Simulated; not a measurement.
Run on Mg₃Sc (P6_3/mmc, 8 atoms in the cell): zone-centre phonon calculation.

Method of the run: LDA (PW92), PAW files made with PBE (plane waves).

```xyz
8
Lattice="6.2763 0.0000 0.0000 -3.1382 5.4355 0.0000 0.0000 0.0000 4.9883" Properties=species:S:1:pos:R:3 pbc="T T T"
Mg     0.0000     1.8113     1.2471
Mg     3.1382     3.6241     3.7412
Mg     4.7077     0.9057     3.7412
Mg    -1.5695     4.5298     1.2471
Mg     1.5695     4.5298     1.2471
Mg     1.5686     0.9057     3.7412
Sc     3.1382     1.8118     1.2471
Sc     0.0000     3.6236     3.7412
```

Reference input (self-consistent single point, DFT, PBEsol, plane waves, PAW files made with PBE): basis.ecutwfc = 420 eV; kpoints.mp_grid.grid = 4 4 5; hamiltonian.xc = pbesol; hamiltonian.pseudopotentials = {kind: paw} (the program's default PAW files); scf.occupations.method = fermi_dirac; scf.occupations.width = 0.1 eV. This run's input differs from it in these lines:

Input:
```diff
@@ -20,3 +20,3 @@
 hamiltonian:
-  xc: pbesol
+  xc: lda
   pseudopotentials: { paw: { folder: ./paw }, kind: paw }
@@ -24,6 +24,4 @@
   occupations: { method: fermi_dirac, width: 0.1 eV }
-output:
-  forces: true
-  eigenvalues: true
-  stress: true
+phonons:
+  method: dfpt
```

Output, abridged:

```
SCF iter   1: F=—  HF=-15588.455002 eV  |F-HF|=—  |Δ(HF+E_count)|=         —  Δρ=1.65e-2  dr2=1.14e0  ethr=3.10e-3  ⟨swp⟩=6.1  Hψ=3592  notcnv=0
all-band conjugate gradients solve this SCF's bands
preconditioner: auto → Kerker (q_TF=auto, 2.416 Å⁻¹)
SCF iter   2: F=—  HF=-15588.241234 eV  |F-HF|=—  |Δ(HF+E_count)|=   2.14e-1  Δρ=1.08e-2  dr2=5.50e-1  ethr=1.39e-3  ⟨swp⟩=2.0  Hψ=1290  notcnv=0
   [... lines left out ...]
SCF iter   9: F=—  HF=-15588.054904 eV  |F-HF|=—  |Δ(HF+E_count)|=  8.13e-10  Δρ=3.20e-7  dr2=2.67e-10  ethr=5.33e-12  ⟨swp⟩=2.0  Hψ=1337  notcnv=0
SCF iter  10: F=-15588.054904 eV  HF=-15588.054904 eV  |F-HF|=3.64e-12  |Δ(HF+E_count)|=  8.37e-11  Δρ=5.41e-8  dr2=8.66e-12  ethr=1.00e-12  ⟨swp⟩=5.1  Hψ=5013  notcnv=0
the search or the solves at the SCF's close seem to have found levels that the self-consistency loop had missed (the run counts 1) …
SCF 1 converged in 10 iterations: F = -15588.054904 eV  dr2 = 8.66e-12
DFPT response loops at Γ: preconditioner auto → Kerker (q_TF=auto, 2.416 Å⁻¹) (partly filled bands, converged f_vac=0.000) …
phonon interpolation: 36 periodic images of 18 blocks of the force constants (a block to an ordered pair of atoms and a translation) lie up to 1.76e-3 Å …
Free energy (F): -15588.054904 eV
Internal energy: -15587.836640 eV  (E = F + TS)
E sigma→0 (E₀):  -15587.945772 eV
Entropy (-TS):   -0.218264 eV (-27.283 meV/atom)
Fermi energy:    7.000481 eV
   [... lines left out ...]
  ASR residual per site (eV/Å²): 1.20e-5 1.20e-5 8.71e-6 8.71e-6 8.71e-6 8.71e-6 1.86e-3 1.86e-3
  Γ frequencies (cm⁻¹): 0.00 0.00 0.00 103.20 103.20 138.42 157.21 157.21 163.08 175.97 175.97 211.22 211.22 214.37 234.51 234.51 234.72 237.81 237.81 242.44 242.44 245.64 259.95 280.09
  non-analytic LO–TO correction: not included (Born effective charges unavailable; polar crystals: no LO–TO splitting at Γ)
```

The run converged in 10 iterations. 

Summary of the result:
Free energy E − TS (on the zero of these files): -15588.0549 eV
Fermi level (on the code's own zero): 7.00 eV
Zone-centre frequencies (cm⁻¹; negative means imaginary): 0, 0, 0, 103, 103, 138, 157, 157, 163, 176, 176, 211, 211, 214, 235, 235, 235, 238, 238, 242, 242, 246, 260, 280

The starting cell comes from a database of computed structures (which also holds hypothetical and non-ambient phases and stackings), without a prior relaxation at this level. Its lattice was rescaled by a random factor within 2.5 % of one.

Cost on one core of a shared machine: roughly 70 s.
